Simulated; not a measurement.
MnGe under a change: non-magnetic

Take MnGe (space group P2_13, No. 198; a = 4.679 Å; ferromagnetic; a cell from a computed database, its experimental status unchecked) as the base.

Perturbation: the non-magnetic state is imposed and the cell is relaxed again.

Computed with PBEsol (plane waves to 420 eV, PAW, scalar-relativistic without spin-orbit coupling). Settings: 10×10×10 k-points, 0.05 eV Fermi–Dirac smearing.

```tsv
quantity	base	changed	shift
volume per atom	12.80 Å³	12.28 Å³	-0.52 Å³
space group (of the atoms, moments ignored)	P2_13 (No. 198)	P2_13 (No. 198)	–
energy relative to the base (σ→0) (to 0.01 eV)	0.00 eV/atom	+0.04 eV/atom	+0.04 eV/atom
band gap	zero	zero	–
```

The magnetic state is the one reached from the starting moments; the real material's order can differ, and small cells can't hold many antiferromagnetic ones. Whether these cells are dynamically stable was not tested. Spin-polarised in the final run: base; the other runs are not. Non-magnetic MnGe has a higher density of states at the Fermi level than the ferromagnetic state, which lies lower in energy at this level of theory.

The program is a first-principles code.
